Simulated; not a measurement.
Starting structure for the (30-31) surface of hcp Y in its 1x1 cell, outermost plane spacing 0.52 Å in the ideal cut.

```yaml
crystal:
  lattice:
    - [3.65768, 0.00000, 0.00000]
    - [-1.82884, 17.31975, 0.00000]
    - [0.00000, 0.00000, 27.00000]
  atoms:
    - { symbol: Y, position: [0.37361, 0.74721, 0.29815] }
    - { symbol: Y, position: [0.78749, 0.57497, 0.31738] }
    - { symbol: Y, position: [0.53470, 0.06940, 0.33660] }
    - { symbol: Y, position: [0.94858, 0.89715, 0.35582] }
    - { symbol: Y, position: [0.69579, 0.39158, 0.37505] }
    - { symbol: Y, position: [0.10967, 0.21934, 0.39427] }
    - { symbol: Y, position: [0.85688, 0.71376, 0.41349] }
    - { symbol: Y, position: [0.27076, 0.54152, 0.43272] }
    - { symbol: Y, position: [0.01797, 0.03595, 0.45194] }
    - { symbol: Y, position: [0.43185, 0.86370, 0.47116] }
    - { symbol: Y, position: [0.17906, 0.35813, 0.49039] }
    - { symbol: Y, position: [0.59294, 0.18589, 0.50961] }
    - { symbol: Y, position: [0.34016, 0.68031, 0.52884] }
    - { symbol: Y, position: [0.75404, 0.50807, 0.54806] }
    - { symbol: Y, position: [0.50125, 0.00250, 0.56728] }
    - { symbol: Y, position: [0.91513, 0.83026, 0.58651] }
    - { symbol: Y, position: [0.66234, 0.32468, 0.60573] }
    - { symbol: Y, position: [0.07622, 0.15244, 0.62495] }
    - { symbol: Y, position: [0.82343, 0.64686, 0.64418] }
    - { symbol: Y, position: [0.23731, 0.47462, 0.66340] }
    - { symbol: Y, position: [0.98452, 0.96905, 0.68262] }
    - { symbol: Y, position: [0.39840, 0.79681, 0.70185] }
```

Method: PBE (plane waves to 420 eV, PAW).

Slab: 22 atoms, 10.9 Å thick at the start; k 10x3x1, smearing 0.1 eV, dipole-corrected; all atoms relaxed; held to the part of the start's symmetry that mesh and held atoms allow; no spin, no spin-orbit, no U.

Which atoms move most when this structure relaxes, how far, and what energy is gained?

the energy falls by 0.30 eV. Moves over a fifth of the largest (Å, atoms counted from 1):

```tsv
atom	Δx	Δy	Δz
Y6	0.00	-0.08	0.19
Y17	0.00	0.08	-0.19
Y4	0.00	0.01	0.19
Y19	0.00	-0.01	-0.19
Y3	0.00	-0.01	0.16
Y20	0.00	0.01	-0.16
Y1	0.00	0.06	0.13
Y8	0.00	-0.03	-0.14
Y15	0.00	0.03	0.14
Y22	0.00	-0.06	-0.13
Y2	0.00	0.11	0.05
Y21	0.00	-0.11	-0.05
Y11	0.00	0.01	-0.08
Y12	0.00	-0.01	0.08
Y5	0.00	-0.04	-0.03
Y7	0.00	0.01	-0.04
Y16	0.00	-0.01	0.04
Y18	0.00	0.04	0.03
```

Path of the relaxation:

```json
[
 {"step": "1", "E − E_final (eV)": "0.297", "largest force component (eV/Å)": "0.388"},
 {"step": "2", "E − E_final (eV)": "0.010", "largest force component (eV/Å)": "0.057"},
 {"step": "3", "E − E_final (eV)": "0.001", "largest force component (eV/Å)": "0.020"},
 {"step": "4", "E − E_final (eV)": "0.000", "largest force component (eV/Å)": "0.006"}
]
```
